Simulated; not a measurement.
## ZnSe in the zinc blende structure (space group F-43m, No. 216)

```
CELL_PARAMETERS angstrom
      0.00000     2.81686     2.81686
      2.81686     0.00000     2.81686
      2.81686     2.81686     0.00000
ATOMIC_POSITIONS crystal
  Se 0.75000 0.75000 0.75000
  Zn 0.00000 0.00000 0.00000
```

Level of theory: PBEsol, PAW, 420 eV (no SOC), earlier PAW set. Γ-centred 10×10×10 mesh, Fermi–Dirac width 0.05 eV.

Volume per atom: 22.35 Å³
Density: 5.36 g/cm³
Band gap: 1.23 eV, direct at Γ
Electron mass (principal values): 0.091 mₑ
Hole mass (degenerate bands, along [100]): 0.096, 0.58, 0.58 mₑ
Lowest conduction-band minima above the VBM: Γ 1.23 eV; L along ⟨111⟩ 2.48 eV
Total energy: -4353.232 eV/atom (σ→0; compares only within this code and set-up)

Masses are band curvatures over ±0.01 Å⁻¹ around the edge. One number stands for values within 4 % of each other. Stability against distortions was not tested.
